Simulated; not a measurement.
A 108-atom cell of Al vacancy + N interstitial in fcc Al, charge 0, off equilibrium (a step of a relaxation). Calculation: PBE, PAW (plane waves to 420 eV). 4×4×4 shifted k-points, no spin polarisation. The relaxation began from host sites. No random moves were made, so the site's symmetry is held. Other starts of this defect can end lower.

```
108
Lattice="12.126 0.000 0.000 0.000 12.126 0.000 0.000 0.000 12.126" Properties=species:S:1:pos:R:3 pbc="T T T"
Al     0.000     2.021     2.021
Al     2.021     0.000     2.021
Al     2.021     2.021     0.000
Al     0.000     0.000     4.042
Al     0.000     2.021     6.063
Al     2.021     0.000     6.063
Al     2.021     2.021     4.042
Al     0.000     0.000     8.084
Al     0.000     2.021    10.105
Al     2.021     0.000    10.105
Al     2.021     2.021     8.084
Al     0.000     4.042     0.000
Al     0.000     6.063     2.021
Al     2.021     4.042     2.021
Al     2.021     6.063     0.000
Al     0.000     4.042     4.042
Al     0.000     6.063     6.063
Al     2.021     4.042     6.063
Al     2.021     6.063     4.042
Al     0.000     4.042     8.084
Al     0.000     6.063    10.105
Al     2.021     4.042    10.105
Al     2.021     6.063     8.084
Al     0.000     8.084     0.000
Al     0.000    10.105     2.021
Al     2.021     8.084     2.021
Al     2.021    10.105     0.000
Al     0.000     8.084     4.042
Al     0.000    10.105     6.063
Al     2.021     8.084     6.063
Al     2.021    10.105     4.042
Al     0.000     8.084     8.084
Al     0.000    10.105    10.105
Al     2.021     8.084    10.105
Al     2.021    10.105     8.084
Al     4.042     0.000     0.000
Al     4.042     2.021     2.021
Al     6.063     0.000     2.021
Al     6.063     2.021     0.000
Al     4.042     0.000     4.042
Al     4.042     2.021     6.063
Al     6.063     0.000     6.063
Al     6.063     2.021     4.042
Al     4.042     0.000     8.084
Al     4.042     2.021    10.105
Al     6.063     0.000    10.105
Al     6.063     2.021     8.084
Al     4.042     4.042     0.000
Al     4.042     6.063     2.021
Al     6.063     4.042     2.021
Al     6.063     6.063     0.000
Al     4.042     4.042     4.042
Al     4.042     6.063     6.063
Al     6.063     4.042     6.063
Al     6.063     6.063     4.042
Al     4.042     4.042     8.084
Al     4.042     6.063    10.105
Al     6.063     4.042    10.105
Al     6.063     6.063     8.084
Al     4.042     8.084     0.000
Al     4.042    10.105     2.021
Al     6.063     8.084     2.021
Al     6.063    10.105     0.000
Al     4.042     8.084     4.042
Al     4.042    10.105     6.063
Al     6.063     8.084     6.063
Al     6.063    10.105     4.042
Al     4.042     8.084     8.084
Al     4.042    10.105    10.105
Al     6.063     8.084    10.105
Al     6.063    10.105     8.084
Al     8.084     0.000     0.000
Al     8.084     2.021     2.021
Al    10.105     0.000     2.021
Al    10.105     2.021     0.000
Al     8.084     0.000     4.042
Al     8.084     2.021     6.063
Al    10.105     0.000     6.063
Al    10.105     2.021     4.042
Al     8.084     0.000     8.084
Al     8.084     2.021    10.105
Al    10.105     0.000    10.105
Al    10.105     2.021     8.084
Al     8.084     4.042     0.000
Al     8.084     6.063     2.021
Al    10.105     4.042     2.021
Al    10.105     6.063     0.000
Al     8.084     4.042     4.042
Al     8.084     6.063     6.063
Al    10.105     4.042     6.063
Al    10.105     6.063     4.042
Al     8.084     4.042     8.084
Al     8.084     6.063    10.105
Al    10.105     4.042    10.105
Al    10.105     6.063     8.084
Al     8.084     8.084     0.000
Al     8.084    10.105     2.021
Al    10.105     8.084     2.021
Al    10.105    10.105     0.000
Al     8.084     8.084     4.042
Al     8.084    10.105     6.063
Al    10.105     8.084     6.063
Al    10.105    10.105     4.042
Al     8.084     8.084     8.084
Al     8.084    10.105    10.105
Al    10.105     8.084    10.105
Al    10.105    10.105     8.084
N      1.516     0.000     0.000
```

Problem. Which atoms (counted from 1) feel the largest forces, and how much energy is released by the end of this relaxation?

Solution. 
```csv
atom,Fx,Fy,Fz,size (eV/Å)
N108,1.43,0.00,0.00,1.43
Al2,-0.35,0.00,-0.65,0.73
Al10,-0.35,0.00,0.65,0.73
Al3,-0.35,-0.65,0.00,0.73
Al27,-0.35,0.65,0.00,0.73
```
Relaxation lowers the energy by 0.79 eV.
